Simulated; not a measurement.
Antifluorite Na2Te, treated with LC-ωPBE (plane waves, PAW).

Numerical settings: plane-wave cutoff 460 eV, 6×6×6 k mesh, Fermi–Dirac smearing 0.01 eV, scalar-relativistic PAW data made under PBE.

Computed at the level's own relaxed cell.

Q: Predict the bulk modulus B0, pressure derivative B′ of the bulk modulus, lattice constant a, volume per atom and band gap.

A: 
- bulk modulus B0 = 22.0 GPa
- pressure derivative B′ of the bulk modulus = 4.3
- lattice constant a = 7.233 Å
- volume per atom = 31.53 Å³/atom
- band gap = 7.33 eV (on the SCF k mesh)

Spin–orbit coupling is not included; with these elements it can move the gap by several tenths of an eV or more.

Static lattice: no zero-point or thermal effects.

The program is a first-principles code.
